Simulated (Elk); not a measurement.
**Convergence study of the basis cutoff for Cr (P4/nmm, 2 atoms in the cell)**

```yaml
crystal:
  lattice:
    - [2.87136, 0.00000, 0.00000]
    - [0.00000, 2.87136, 0.00000]
    - [0.00000, 0.00000, 2.87136]
  atoms:
    - { symbol: Cr, position: [0.00000, 0.00000, 0.01741], spin: 1.5 }
    - { symbol: Cr, position: [0.50000, 0.50000, 0.50000], spin: -1.5 }
```
(The spins are starting values, not results.)

Level of theory: PBE, all-electron FP-LAPW, Elk's shipped species files, default APW+lo basis in Elk.

Base settings: xctype = 20; spinpol = true; rgkmax = 7; stype = 3; swidth = 0.00367493 Ha; ngridk = 4 4 4; reducebf = 0.7; nempty = 10 per atom; bfcmt = [[0.0, 0.0, -1.5], [0.0, 0.0, 1.5]].

The mesh stays at the base's, so the ladder's end is converged at best in this setting alone.

Only quantities that move along the ladder and can be compared are tabulated.

The magnetic state is not the same in all runs (site moments differ, or a search went on to a lower state), so steps between rows are not convergence errors alone.

The starting cell has typed, rounded lattice constants, without a prior relaxation at this level. Its lattice was rescaled by up to half a per cent. One atom was moved a little off its site on purpose. The starting moments vanished: the run ended non-magnetic, which need not be the lowest state. Values depend on the basis (sphere radii, cutoffs, local orbitals), which need not be converged. Without a gap this mesh is coarse (it stands for a supercell whose shortest vector is 11 Å).

Steps (rgkmax): 4.14; 4.43; 4.7; 4.95; 5.19; 5.42; 5.86; 6.26; 6.64; 7; 7.34; 7.67; 8.13; 8.57; 9.26.

Question: What is the coarsest rgkmax that holds the free energy within 5 meV/atom?

Answer: Not settled: the last two steps still differ by 6.7 meV/atom, over half the tolerance, so the ladder does not show it.

| rgkmax | free energy less the last step's (meV/atom) |
|---|---|
| 4.14 | 4231.39 |
| 4.43 | 3230.58 |
| 4.7 | 2718.10 |
| 4.95 | 1942.28 |
| 5.19 | 1703.57 |
| 5.42 | 1214.38 |
| 5.86 | 705.10 |
| 6.26 | 452.92 |
| 6.64 | 249.93 |
| 7 | 134.50 |
| 7.34 | 78.40 |
| 7.67 | 42.81 |
| 8.13 | 18.32 |
| 8.57 | 6.72 |
| 9.26 | 0.00 |
